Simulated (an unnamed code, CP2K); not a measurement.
An unnamed-code input for a self-consistent single point of LiAl3 (I4/mmm, 4 atoms in the cell) (DFT, PBEsol, plane waves, PAW files made with PBE):

Unnamed-code input:
```yaml
crystal:
  lattice:
    - [-2.018264, 2.018264, 4.018181]
    - [2.018264, -2.018264, 4.018181]
    - [2.018264, 2.018264, -4.018181]
  atoms:
    - { symbol: Li, position: [0.000000, 0.000000, 0.000000] }
    - { symbol: Al, position: [0.750000, 0.250000, 0.500000] }
    - { symbol: Al, position: [0.250000, 0.750000, 0.500000] }
    - { symbol: Al, position: [0.500000, 0.500000, 0.000000] }
basis:
  ecutwfc: 420.0
kpoints:
  mp_grid: { grid: [9, 9, 9] }
hamiltonian:
  xc: pbesol
  pseudopotentials: { paw: { folder: ./paw }, kind: paw }
scf:
  occupations: { method: fermi_dirac, width: 0.1 }
output:
  forces: true
  eigenvalues: true
  stress: true
```

Give the CP2K input for the same structure, mesh, smearing and functional.

One input that does it (others would too):

```
&GLOBAL
  PROJECT scf
  RUN_TYPE ENERGY_FORCE
  PRINT_LEVEL LOW
&END GLOBAL
&FORCE_EVAL
  METHOD Quickstep
  STRESS_TENSOR ANALYTICAL
  &DFT
    BASIS_SET_FILE_NAME BASIS_MOLOPT
    POTENTIAL_FILE_NAME GTH_POTENTIALS
    &QS
      METHOD GPW
      EPS_DEFAULT 1E-10
    &END QS
    &MGRID
      CUTOFF 400
      REL_CUTOFF 50
      NGRIDS 4
    &END MGRID
    &SCF
      SCF_GUESS ATOMIC
      EPS_SCF 1E-6
      MAX_SCF 100
      ADDED_MOS 4
      &DIAGONALIZATION
        ALGORITHM STANDARD
      &END DIAGONALIZATION
      &MIXING
        METHOD BROYDEN_MIXING
        ALPHA 0.2
        NBUFFER 10
        BETA 1
      &END MIXING
      &SMEAR ON
        METHOD FERMI_DIRAC
        ELECTRONIC_TEMPERATURE [K] 1160.45
      &END SMEAR
    &END SCF
    &KPOINTS
      SCHEME MONKHORST-PACK 9 9 9
    &END KPOINTS
    &XC
      &XC_FUNCTIONAL
        &PBE
          PARAMETRIZATION PBESOL
        &END PBE
      &END XC_FUNCTIONAL
    &END XC
    &PRINT
      &MO
        EIGENVALUES T
        OCCUPATION_NUMBERS T
        NDIGITS 8
        FILENAME mo
        &EACH
          QS_SCF 0
        &END EACH
        ADD_LAST NUMERIC
      &END MO
      &MULLIKEN OFF
      &END MULLIKEN
    &END PRINT
  &END DFT
  &SUBSYS
    &CELL
      ABC 4.92874800 4.92874794 4.92874835
      ALPHA_BETA_GAMMA 131.65463241 131.65463059 70.77505667
      PERIODIC XYZ
    &END CELL
    &COORD
      Li       0.00000000     0.00000000     0.00000000
      Al       2.46437375    -0.00000025     1.42712800
      Al       0.81146325     2.32694325     1.42712800
      Al       3.27583750     2.32694350     0.00000000
    &END COORD
    &KIND Li
      BASIS_SET DZVP-MOLOPT-SR-GTH
      POTENTIAL GTH-PBE-q3
    &END KIND
    &KIND Al
      BASIS_SET DZVP-MOLOPT-SR-GTH
      POTENTIAL GTH-PBE-q3
    &END KIND
  &END SUBSYS
  &PRINT
    &FORCES ON
    &END FORCES
    &STRESS_TENSOR ON
    &END STRESS_TENSOR
  &END PRINT
&END FORCE_EVAL
```

Basis settings and potentials, where a program has them, do not carry over. This input uses DFT PBEsol, GPW, DZVP-MOLOPT-SR-GTH basis, GTH-PBE potentials (GTH_POTENTIALS). Both were run: pressure -1.14 GPa in the unnamed code and -0.07 in CP2K. The unnamed code's pressure is the one without its finite-basis correction.

On the unnamed code: the starting cell comes from a database of computed structures (which also holds hypothetical and non-ambient phases and stackings), without a prior relaxation at this level. Its lattice was rescaled by a random factor within 2.5 % of one.

On CP2K: the starting cell comes from a database of computed structures (which also holds hypothetical and non-ambient phases and stackings), without a prior relaxation at this level. Its lattice was rescaled by a random factor within 2.5 % of one. Values carry the incompleteness of an atom-centred basis. The potentials were made for another functional than the one used.
